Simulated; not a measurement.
# From total energies to the order of phases: HfO2 with one Ti

Cells of 16 cation and 32 anion sites of HfO2, atoms and cell relaxed at PBE from the phase named, static lattice at 0 K. Energies are per cation site over the monoclinic cell of the same make-up. Metal guests replace cations. These are ordered model cells; other placings weren't searched. A relaxation keeps the symmetry of its start, so cells that end above P1 had no distortion open that lowers it, and may be saddles; none was kicked.

Plane-wave PAW runs of the program, PBE at 420 eV, r2SCAN at 500 eV on the PBE geometry, without spin–orbit coupling or a Hubbard term. No spin polarisation.

```
phase                   total energy of the cell, PBE (eV)  volume (Å³)  highest filled to lowest empty level, PBE (eV)  space group at the end
----------------------  ----------------------------------  -----------  ----------------------------------------------  ----------------------
monoclinic                                     -256563.518        563.6                                            2.93                      P1
polar orthorhombic                             -256562.224        546.2                                            3.01                      P1
antipolar orthorhombic                         -256562.291        538.2                                            2.89                      P1
tetragonal                                     -256561.120        543.0                                            3.30                   P-42m
```

### Question
Give each phase's energy per cation site against the monoclinic cell, and name the lowest of the phases shown.

### Answer
- polar orthorhombic: (-256562.224 − (-256563.518)) eV / 16 = +81 meV
- antipolar orthorhombic: (-256562.291 − (-256563.518)) eV / 16 = +77 meV
- tetragonal: (-256561.120 − (-256563.518)) eV / 16 = +150 meV

The monoclinic cell is the lowest of those shown, at 0 K; surfaces, strain and heat, which films add, aren't in these numbers. On the same geometries r2SCAN gives +65 meV (polar orthorhombic), +52 meV (antipolar orthorhombic), +134 meV (tetragonal).
